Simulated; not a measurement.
Band offsets of ZnSe less BeTe at a (001) junction, both in the zinc blende type on the lattice of ZnSe, with Te as the shared anion at both interfaces (Zn–Te bonds), from a 6/6 superlattice relaxed at PBE. Every level ran on that geometry; hybrids on coarser meshes.

Levels used, each named beside its values: PBE (plane waves to 420 eV, PAW); HSE06 (plane waves to 420 eV, PAW). Geometries and values that name no level are of the first. Spin–orbit coupling is left out; with elements this heavy it can move edges by tenths of an eV. Its k-point mesh 6×6×1, Fermi–Dirac width 0.01 eV. HSE06 ran on meshes of its own (5×5×4, 4×4×1); its edges and gaps are taken over the mesh and over extra points off it, mostly where PBE has its edges.

```tsv
level	valence offset (eV)	conduction offset (eV)	alignment
PBE	-0.57	-1.32	type II
HSE06 edges, PBE line-up	___	___	___
HSE06	___	___	–
```

Problem. Complete the blanks.

Solution. 
- HSE06 edges, PBE line-up, valence offset (eV): -0.75
- HSE06 edges, PBE line-up, conduction offset (eV): -1.07
- HSE06 edges, PBE line-up, alignment: type II
- HSE06, valence offset (eV): -0.80
- HSE06, conduction offset (eV): -1.11

Against the last row, PBE's valence offset differs by +0.23 eV and its conduction offset by -0.21 eV (PBE less that row).
